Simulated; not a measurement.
**AlFe under a change: pressure 4.2 GPa**

Base system: AlFe in the CsCl type structure (space group Pm-3m, No. 221; a = 2.875 Å; ferromagnetic).

Now apply this change: a hydrostatic pressure of 4.2 GPa.

Level of theory: PBE, no spin-orbit coupling. Γ-centred 16×16×16 mesh, Fermi–Dirac width 0.05 eV.

| quantity | base | changed | shift |
|---|---|---|---|
| volume per atom | 11.88 Å³ | 11.61 Å³ | -0.27 Å³ |
| density | 5.79 g/cm³ | 5.92 g/cm³ | +0.13 g/cm³ |
| lattice parameter a | 287.5 pm | 285.3 pm | -2.2 pm |
| shortest interatomic distance | 249.0 pm | 247.1 pm | -1.9 pm |
| band gap | zero | zero | – |
| magnetic state | ferromagnetic | ferromagnetic | – |
| largest site moment | 0.73 μB | 0.71 μB | -0.02 μB |

Final structure:

```xyz
2
Lattice="2.8529 0.0000 0.0000 0.0000 2.8529 0.0000 0.0000 0.0000 2.8529" Properties=species:S:1:pos:R:3 pbc="T T T"
Al     0.0000     0.0000     0.0000
Fe     1.4265     1.4265     1.4265
```

Cost of the whole job for the changed cell (relaxation, final SCF and bands): very roughly 40 core-seconds.

Other magnetic orders, which the real material may have, were not ruled out. Load acts through the strain it causes; cell and atoms are relaxed under it. Whether these cells are dynamically stable was not tested.
